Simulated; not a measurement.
A structure of (ScN)6/(TiN)6 rock salt (001) superlattice on TiN -2.0% off equilibrium:

```yaml
crystal:
  lattice:
    - [2.94278, 0.00000, 0.00000]
    - [0.00000, 2.94278, 0.00000]
    - [0.00000, 0.00000, 27.21868]
  atoms:
    - { symbol: Sc, position: [0.00000, 0.00000, 0.00000] }
    - { symbol: N, position: [0.50000, 0.50000, 0.00000] }
    - { symbol: Sc, position: [0.50000, 0.50000, 0.08755] }
    - { symbol: N, position: [0.00000, 0.00000, 0.08755] }
    - { symbol: Sc, position: [0.00000, 0.00000, 0.17509] }
    - { symbol: N, position: [0.50000, 0.50000, 0.17509] }
    - { symbol: Sc, position: [0.50000, 0.50000, 0.26264] }
    - { symbol: N, position: [0.00000, 0.00000, 0.26264] }
    - { symbol: Sc, position: [0.00000, 0.00000, 0.35019] }
    - { symbol: N, position: [0.50000, 0.50000, 0.35019] }
    - { symbol: Sc, position: [0.50000, 0.50000, 0.43773] }
    - { symbol: N, position: [0.00000, 0.00000, 0.43773] }
    - { symbol: Ti, position: [0.00000, 0.00000, 0.52107] }
    - { symbol: N, position: [0.50000, 0.50000, 0.52107] }
    - { symbol: Ti, position: [0.50000, 0.50000, 0.60019] }
    - { symbol: N, position: [0.00000, 0.00000, 0.60019] }
    - { symbol: Ti, position: [0.00000, 0.00000, 0.67931] }
    - { symbol: N, position: [0.50000, 0.50000, 0.67931] }
    - { symbol: Ti, position: [0.50000, 0.50000, 0.75843] }
    - { symbol: N, position: [0.00000, 0.00000, 0.75843] }
    - { symbol: Ti, position: [0.00000, 0.00000, 0.83755] }
    - { symbol: N, position: [0.50000, 0.50000, 0.83755] }
    - { symbol: Ti, position: [0.50000, 0.50000, 0.91667] }
    - { symbol: N, position: [0.00000, 0.00000, 0.91667] }
```

Level of theory: PBE (plane waves to 420 eV, PAW). Scalar-relativistic, without spin–orbit coupling; the runs are not spin-polarised. Its k-point mesh 13×13×2, Fermi–Dirac width 0.05 eV.

Q: What forces act on the atoms (eV/Å, in the order given), and what is the pressure?

A: 
```json
[
 {"atom": "Sc1", "Fx": "0.000", "Fy": "0.000", "Fz": "0.265"},
 {"atom": "N2", "Fx": "0.000", "Fy": "0.000", "Fz": "-0.399"},
 {"atom": "Sc3", "Fx": "0.000", "Fy": "0.000", "Fz": "0.157"},
 {"atom": "N4", "Fx": "0.000", "Fy": "0.000", "Fz": "-0.143"},
 {"atom": "Sc5", "Fx": "0.000", "Fy": "0.000", "Fz": "0.040"},
 {"atom": "N6", "Fx": "0.000", "Fy": "0.000", "Fz": "-0.056"},
 {"atom": "Sc7", "Fx": "0.000", "Fy": "0.000", "Fz": "-0.040"},
 {"atom": "N8", "Fx": "0.000", "Fy": "0.000", "Fz": "0.056"},
 {"atom": "Sc9", "Fx": "0.000", "Fy": "0.000", "Fz": "-0.157"},
 {"atom": "N10", "Fx": "0.000", "Fy": "0.000", "Fz": "0.143"},
 {"atom": "Sc11", "Fx": "0.000", "Fy": "0.000", "Fz": "-0.265"},
 {"atom": "N12", "Fx": "0.000", "Fy": "0.000", "Fz": "0.399"},
 {"atom": "Ti13", "Fx": "0.000", "Fy": "0.000", "Fz": "-0.049"},
 {"atom": "N14", "Fx": "0.000", "Fy": "0.000", "Fz": "0.002"},
 {"atom": "Ti15", "Fx": "0.000", "Fy": "0.000", "Fz": "-0.093"},
 {"atom": "N16", "Fx": "0.000", "Fy": "0.000", "Fz": "-0.036"},
 {"atom": "Ti17", "Fx": "0.000", "Fy": "0.000", "Fz": "0.066"},
 {"atom": "N18", "Fx": "0.000", "Fy": "0.000", "Fz": "-0.008"},
 {"atom": "Ti19", "Fx": "0.000", "Fy": "0.000", "Fz": "-0.066"},
 {"atom": "N20", "Fx": "0.000", "Fy": "0.000", "Fz": "0.008"},
 {"atom": "Ti21", "Fx": "0.000", "Fy": "0.000", "Fz": "0.093"},
 {"atom": "N22", "Fx": "0.000", "Fy": "0.000", "Fz": "0.036"},
 {"atom": "Ti23", "Fx": "0.000", "Fy": "0.000", "Fz": "0.049"},
 {"atom": "N24", "Fx": "0.000", "Fy": "0.000", "Fz": "-0.002"}
]
```

Pressure: 22.39 GPa.
